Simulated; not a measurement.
Structure of amorphous Li₈₇P₃₀O₁₀₅N₉ (periodic cell):

```
CELL_PARAMETERS angstrom
     13.70185     0.19138     0.19564
      0.19138    13.56342     0.02005
      0.19564     0.02005    13.49838
ATOMIC_POSITIONS crystal
  Li 0.89487 0.95496 0.62857
  Li 0.97867 0.96153 0.40428
  Li 0.98795 0.27948 0.84384
  Li 0.18689 0.13843 0.27968
  Li 0.43881 0.87532 0.15769
  Li 0.49350 0.39156 0.12388
  Li 0.00355 0.81984 0.27450
  Li 0.98936 0.86792 0.07161
  Li 0.66362 0.13611 0.49206
  Li 0.62853 0.32046 0.69479
  Li 0.90145 0.59920 0.95670
  Li 0.30864 0.66971 0.83817
  Li 0.92135 0.55627 0.70268
  Li 0.67842 0.31652 0.12380
  Li 0.52961 0.99465 0.10232
  Li 0.83798 0.01758 0.20139
  Li 0.13790 0.40419 0.32172
  Li 0.77916 0.63736 0.79836
  Li 0.77649 0.04657 0.86702
  Li 0.16002 0.55399 0.16846
  Li 0.88123 0.47091 0.19773
  Li 0.49996 0.61894 0.50797
  Li 0.07892 0.62009 0.56784
  Li 0.88494 0.89726 0.82606
  Li 0.55461 0.17823 0.21947
  Li 0.73994 0.92964 0.56151
  Li 0.21497 0.76440 0.65379
  Li 0.88976 0.40782 0.03542
  Li 0.69423 0.58704 0.24087
  Li 0.03306 0.62191 0.36104
  Li 0.30318 0.91099 0.50579
  Li 0.13512 0.38604 0.68213
  Li 0.26844 0.17613 0.93501
  Li 0.83663 0.41724 0.62796
  Li 0.97784 0.72717 0.74163
  Li 0.25967 0.99504 0.71955
  Li 0.12236 0.75017 0.14185
  Li 0.85019 0.24653 0.14375
  Li 0.34342 0.73921 0.27116
  Li 0.27398 0.23825 0.66350
  Li 0.44989 0.12979 0.56497
  Li 0.12214 0.62161 0.99598
  Li 0.57171 0.68049 0.79228
  Li 0.43122 0.83802 0.71970
  Li 0.69993 0.87460 0.79758
  Li 0.77524 0.81910 0.21371
  Li 0.45759 0.16735 0.00596
  Li 0.54084 0.97712 0.86876
  Li 0.54810 0.38045 0.31331
  Li 0.41717 0.29840 0.74933
  Li 0.37442 0.24507 0.36232
  Li 0.29473 0.29642 0.13671
  Li 0.10476 0.21230 0.44149
  Li 0.68151 0.68687 0.45366
  Li 0.72968 0.47897 0.06195
  Li 0.49721 0.60703 0.01102
  Li 0.59726 0.74689 0.62544
  Li 0.56031 0.97185 0.67228
  Li 0.09872 0.03720 0.56669
  Li 0.27103 0.35602 0.52652
  Li 0.80127 0.82066 0.43729
  Li 0.24093 0.56278 0.47051
  Li 0.42774 0.02092 0.34460
  Li 0.81579 0.27797 0.46044
  Li 0.89581 0.15375 0.33652
  Li 0.31267 0.52895 0.06882
  Li 0.03333 0.00275 0.21074
  Li 0.61319 0.15020 0.84328
  Li 0.23722 0.51503 0.66419
  Li 0.20241 0.89071 0.23836
  Li 0.85471 0.10258 0.53349
  Li 0.95412 0.81025 0.48996
  Li 0.38862 0.44525 0.63892
  Li 0.87988 0.48400 0.40458
  Li 0.81578 0.22078 0.71733
  Li 0.87802 0.62796 0.53748
  Li 0.05925 0.20836 0.03298
  Li 0.26018 0.41750 0.81178
  Li 0.34579 0.97840 0.96561
  Li 0.62860 0.54532 0.64615
  Li 0.74052 0.36256 0.27221
  Li 0.15238 0.80298 0.88205
  Li 0.69183 0.18041 0.31685
  Li 0.81957 0.01236 0.38333
  Li 0.44103 0.51096 0.84308
  Li 0.58308 0.75466 0.29641
  Li 0.15468 0.94139 0.07158
  P  0.40225 0.08762 0.78670
  P  0.39359 0.35605 0.94126
  P  0.58607 0.42115 0.91482
  P  0.50439 0.31817 0.52866
  P  0.25897 0.11282 0.48971
  P  0.03337 0.45393 0.50817
  P  0.01619 0.05117 0.90043
  P  0.68556 0.10801 0.05728
  P  0.16272 0.78029 0.42870
  P  0.69870 0.07895 0.69443
  P  0.98965 0.25747 0.59640
  P  0.10440 0.60224 0.79397
  P  0.29856 0.76044 0.04660
  P  0.51870 0.85384 0.47489
  P  0.68865 0.69802 0.02012
  P  0.84090 0.67234 0.31461
  P  0.47888 0.80412 0.94845
  P  0.32766 0.44849 0.29159
  P  0.07875 0.91491 0.74501
  P  0.62358 0.95745 0.31118
  P  0.47950 0.57727 0.22961
  P  0.78145 0.76199 0.66265
  P  0.01453 0.27981 0.23738
  P  0.76380 0.90052 0.03012
  P  0.96492 0.65680 0.14298
  P  0.39890 0.63048 0.66764
  P  0.09508 0.38337 0.06221
  P  0.31956 0.08049 0.16133
  P  0.67503 0.44392 0.49308
  P  0.79352 0.41883 0.84004
  O  0.56662 0.53285 0.89698
  O  0.29978 0.07307 0.83655
  O  0.05217 0.99019 0.98868
  O  0.52413 0.86482 0.58778
  O  0.01151 0.15462 0.55092
  O  0.42657 0.90076 0.43233
  O  0.67546 0.19297 0.71635
  O  0.87822 0.27965 0.59639
  O  0.80673 0.86883 0.69847
  O  0.77541 0.89154 0.91965
  O  0.23665 0.66705 0.07155
  O  0.27824 0.37391 0.67356
  O  0.80111 0.49516 0.75562
  O  0.03679 0.47343 0.39415
  O  0.25121 0.03530 0.57572
  O  0.76430 0.67921 0.93823
  O  0.03727 0.28101 0.69419
  O  0.75876 0.13433 0.13585
  O  0.47559 0.11519 0.86758
  O  0.62581 0.28652 0.25005
  O  0.41048 0.30885 0.04468
  O  0.13762 0.66834 0.44526
  O  0.40599 0.36679 0.27328
  O  0.69498 0.41287 0.60040
  O  0.26145 0.46018 0.20158
  O  0.39700 0.16658 0.70211
  O  0.54136 0.74578 0.44338
  O  0.21036 0.81706 0.52321
  O  0.65263 0.04514 0.59393
  O  0.32501 0.80589 0.14734
  O  0.13415 0.47970 0.55344
  O  0.23286 0.79046 0.33739
  O  0.32326 0.29567 0.87944
  O  0.72924 0.71824 0.31712
  O  0.86672 0.93366 0.49078
  O  0.48072 0.68909 0.23713
  O  0.13266 0.48698 0.04930
  O  0.61239 0.39987 0.02292
  O  0.38474 0.55188 0.30523
  O  0.68111 0.98388 0.05724
  O  0.65296 0.55532 0.49090
  O  0.43264 0.98651 0.73800
  O  0.50575 0.80179 0.83620
  O  0.35310 0.58366 0.57058
  O  0.26277 0.43897 0.38547
  O  0.56492 0.89037 0.24526
  O  0.08548 0.01892 0.80260
  O  0.16795 0.65928 0.86778
  O  0.33428 0.10030 0.04762
  O  0.10585 0.25896 0.29989
  O  0.85040 0.32310 0.81764
  O  0.01317 0.35540 0.99350
  O  0.99548 0.60436 0.82998
  O  0.71069 0.14230 0.95337
  O  0.50248 0.35721 0.63605
  O  0.36516 0.11278 0.44443
  O  0.81232 0.46734 0.93923
  O  0.11065 0.65996 0.69270
  O  0.55131 0.21602 0.51720
  O  0.18226 0.08665 0.41221
  O  0.34503 0.73119 0.69609
  O  0.68436 0.62002 0.10052
  O  0.93244 0.02899 0.29665
  O  0.45151 0.53780 0.12750
  O  0.57715 0.12990 0.08697
  O  0.81331 0.07859 0.67280
  O  0.35330 0.46407 0.94932
  O  0.92200 0.29656 0.30256
  O  0.75393 0.40405 0.41976
  O  0.14415 0.49549 0.77880
  O  0.31603 0.17925 0.22136
  O  0.69097 0.73313 0.73509
  O  0.82595 0.55836 0.29573
  O  0.92170 0.56268 0.09811
  O  0.56922 0.52265 0.26964
  O  0.72873 0.77578 0.55878
  O  0.40631 0.01471 0.19805
  O  0.21973 0.02985 0.18061
  O  0.78230 0.15343 0.42022
  O  0.23645 0.83993 0.98965
  O  0.18577 0.87689 0.74218
  O  0.85107 0.91864 0.09240
  O  0.73395 0.94670 0.28927
  O  0.35759 0.55741 0.75175
  O  0.58454 0.06489 0.31561
  O  0.05459 0.63241 0.21193
  O  0.57271 0.39454 0.46171
  O  0.91239 0.02975 0.87133
  O  0.00780 0.71717 0.05354
  O  0.06577 0.84041 0.40870
  O  0.58193 0.71994 0.98379
  O  0.03878 0.32877 0.51097
  O  0.04066 0.38464 0.17905
  O  0.03699 0.16107 0.90934
  O  0.40585 0.32813 0.48124
  O  0.61213 0.91452 0.42636
  O  0.79859 0.37865 0.14000
  O  0.71333 0.80348 0.07643
  O  0.17217 0.29916 0.06485
  O  0.03545 0.93825 0.64441
  O  0.67681 0.38605 0.84067
  O  0.01662 0.84418 0.80874
  O  0.23025 0.21761 0.52918
  O  0.99505 0.20342 0.15735
  O  0.08198 0.87708 0.17437
  N  0.49702 0.35787 0.87353
  N  0.94016 0.49786 0.56281
  N  0.47775 0.90543 0.00167
  N  0.88773 0.72349 0.21102
  N  0.39304 0.72267 0.97389
  N  0.65708 0.01363 0.78298
  N  0.89630 0.69754 0.41142
  N  0.51441 0.63249 0.66007
  N  0.86841 0.68555 0.66779
```

Methods: PBE, scalar-relativistic without spin-orbit coupling; r2SCAN, scalar-relativistic without spin-orbit coupling. Neutral PBE cell, for pressure and energy (the geometry was relaxed on the zone centre alone): sampling: a 2×2×2 Γ-centred mesh; Fermi-Dirac width 0.02 eV; no spin polarisation.

A CHGNet melt-quench gave the starting glass, which DFT then relaxed. O and N atoms were pushed apart during the dynamics, to hinder bonds among them. The hot cell started wider than the set density and was brought back towards it in steps. It is the lowest in DFT energy of 8 quenches. It is a model cell: composition and starting density were chosen by hand, and all elements were melted together. No dispersion term was used. Cooling ran many orders faster than in experiment, which tends to leave more defects and strain. A cell of this size samples the disorder only roughly. Volume and shape were free in the relaxation.

Task: Give the pressure and the spacing of the highest filled and lowest empty levels.

Result: 
```json
{
 "Pressure on a 2×2×2 Γ-centred mesh": "0.02 GPa",
 "Largest force and stress component on that mesh (the relaxation ran on the zone centre alone)": "0.01 eV/Å and 0.0 GPa",
 "Level gap on a 2×2×2 Γ-centred mesh (PBE)": "3.55 eV",
 "Level gap at the zone centre (PBE)": "3.55 eV",
 "Level gap at the zone centre (r2SCAN)": "4.00 eV",
 "Distance between the nearest levels spread over more than a fifth of the atoms or a third of the atoms of their main element (six at least) (PBE, zone centre)": "4.00 eV"
}
```

Task: At PBE and the zone centre, how localised are the states just below and above the Fermi level (participation number: the atoms over which a state spreads)?

Result: The highest filled state is spread over 5.2 atoms' worth, largest on N229, with weights by element (charge in smoothed Voronoi cells) N 0.67, O 0.18, Li 0.10. The lowest empty state is spread over 188.7 atoms' worth, largest on Li25, with weights by element (charge in smoothed Voronoi cells) O 0.46, Li 0.41, P 0.11.

At PBE the levels at the filled edge of the gap are localised (band-tail or defect states), and the nearest spread-out levels lie 4.0 eV apart at the zone centre.

Neighbours within Li-Li 2.86 Å, Li-P 2.61 Å, Li-O 2.66 Å, Li-N 2.68 Å, P-P 2.50 Å, P-O 1.98 Å, P-N 1.90 Å, O-O 1.58 Å, O-N 1.64 Å, N-N 1.70 Å count as bonded. Two cations that share two anions don't count as bonded, nor two that share one unless they lie closer than Li-Li 2.78 Å, Li-P 2.54 Å, P-P 2.29 Å.

Added carriers, by the program with PBE, scalar-relativistic without spin-orbit coupling on the zone centre alone. Charged cells keep the cell fixed and stand in a uniform background, with no image correction, at a width of 0.01 eV; where the count is odd the moment is locked at 1 μB, unless the neutral cell bore moments. Each starts from the undistorted neutral geometry alone. PBE's self-interaction favours spread-out carriers, so it can miss traps that a hybrid finds.

Task: What happens at PBE when the cell takes an extra electron and the atoms relax?

Result: Relaxation lowers the charged cell by 0.01 eV. The largest moves are Li7 0.01 Å, O179 0.01 Å, P102 0.01 Å, O133 0.01 Å. The level that holds the added charge spreads over 187.5 atoms' worth, most on Li25 (weight 0.01): a carrier spread over the cell. No bond crosses its cut-off with a change of over 0.15 Å (metal-metal contacts aside). No check was made that the neutral cell comes back, so the drop may hold annealing of the glass.
